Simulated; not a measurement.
Cost and result by functional for the surface energy of the (110) surface of rutile-type MgF2 in its 1x1 cell (cut with top plane F, bottom plane F), outermost plane spacing 1.31 Å in the ideal cut, in the program (plane waves, PAW). Single points on the PBE structure, on one kind of machine; costs are rough ratios of the slab run's core time (references not counted) to the cheapest single point. r2SCAN's cost holds its higher cutoff (500 against 420 eV). Differences are taken against HSE06 for comparison alone: no measured value is at hand, so the table doesn't rank accuracy. HSE06 ran on a coarser k-mesh, which lowers its cost and carries part of its shift.

Model: 24-atom slab, F16Mg8, 12.6 Å thick at the start, 8x4x1 mesh, Fermi-Dirac 0.025 eV, dipole correction, all atoms relaxed; symmetry of the start imposed; no spin, no spin-orbit, no U. These notes are the PBE run's.

```
functional                     relative cost  surface energy (J/m²)  less HSE06 (J/m²)
-----------------------------  -------------  ---------------------  -----------------
RPBE                                       1                   0.44              -0.19
PBEsol                                     1                   0.65               0.02
r2SCAN                                     2                   0.76               0.12
HSE06                                     10                   0.63               0.00
PBE (the relaxed run's value)              –                   0.57              -0.06
```

The values span 0.31 J/m², while the single points' costs differ by a factor of roughly 10. Differences are of unrounded values.

The program is a code for electronic structure.
